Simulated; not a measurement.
# H interstitial in rutile GeO2

Computed with PBE, PAW (plane waves to 420 eV). The supercell holds 72 host sites (2×2×3 repeats of the unit cell), with a 2×2×2 shifted k-point sampling for the final energies. Site at the start: void with 4O nearest, no. 2. Finite-size correction: monopole term and site-potential alignment. Dielectric constants: PBE linear response of the host. These values are not converged in cell size to better than tenths of an eV.  Spin–orbit coupling is left out. Each state is the lowest found from its start.

The name describes the start; the neighbours show where the added atom ended.

```tsv
charge	moment (μB)	largest move off a lattice site (Å)	neighbours of the added atom at the end (Å)	image correction with alignment (eV)
+1	not spin-polarised	0.19	O 1.00, O 1.97, O 2.16, O 2.16	0.15
0*	quenched	0.19	O 1.00, O 1.97, O 2.17, O 2.17	–
−1*	not spin-polarised	0.19	O 1.00, O 1.97, O 2.17, O 2.17	–
```

* At this level the carrier isn't localised at the defect: at charge 0 electrons occupy the conduction band; at charge −1 electrons occupy the conduction band. Such a state is shallow or no state of the defect, and this cell gives it no level.

Starting moments that weren't kept: charge 0 began with 1 μB and ended with 0.0.

No other site or start that was run ended lower by more than 0.1 eV.

Flagged in the runs: a host whose relaxation on this sampling wasn't shown to rest, a strain field that reaches the edge of the cell.
